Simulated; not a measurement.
C11b WSi₂ was calculated with rVV10 (plane waves, PAW).

Run with plane-wave cutoff 520 eV, 24×24×24 k mesh, Fermi–Dirac smearing 0.05 eV, no spin polarisation, scalar-relativistic PAW data made under PBE.

A third-order Birch–Murnaghan fit to the energies gives V0 = 13.822 Å³/atom, B0 = 209 GPa, B′ = 4.6.

```csv
V (Å³/atom),P (GPa)
13.269,?
13.545,4.42
13.822,0.00
14.098,?
14.375,-7.49
```

Question: Estimate the withheld pressures from this fit; the answers are the runs' own values.

Answer: 
- 13.269, P (GPa): 9.36
- 14.098, P (GPa): -3.95

The formula P = (3/2) B0 (x^(7/3) − x^(5/3)) [1 + (3/4)(B′ − 4)(x^(2/3) − 1)] with x = V0/V meets the computed pressures within 0.02 GPa when these rounded values are put in.

Shape and atoms are relaxed at each volume.

Note: the bulk modulus comes from volumes at which shape and atoms were relaxed.

Spin–orbit coupling is not included.

Cost on a shared machine: very roughly 21 core-minutes.

The program is a code for electronic structure.
